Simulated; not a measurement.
Base system: GaAs in the zinc blende structure (space group F-43m, No. 216).

```
GaAs
1.0
    0.00000     2.83335     2.83335
    2.83335     0.00000     2.83335
    2.83335     2.83335     0.00000
As Ga
1 1
Cartesian
  4.25003   4.25003   4.25003
  0.00000   0.00000   0.00000
```

Cartesian axes are those of the cell as printed.

All numbers come from r2SCAN, without spin-orbit coupling.

Free-standing slabs (2 atom(s) a layer) normal to [110] with 15 Å of vacuum; in-plane cell held at bulk.

One change was made to it. Results:

The band gap changes from 0.96 eV to zero; the shortest interatomic distance decreases by 0.346 bohr (4.637 bohr → 4.291 bohr).

**Question.** What was done to the base?
A) 5 layers
B) 6 layers
C) 1 layer
D) 7 layers
E) 2 layers

**Answer.** C, 1 layer. For comparison, the band gap in the other runs: 6 layers gives 1.23 eV; 2 layers gives 1.90 eV; 7 layers gives 1.07 eV; 5 layers gives 1.06 eV.

Whether these cells are dynamically stable was not tested. The final runs are not spin-polarised. A zero or small gap of GaAs can be the functional's error rather than a property of the material.
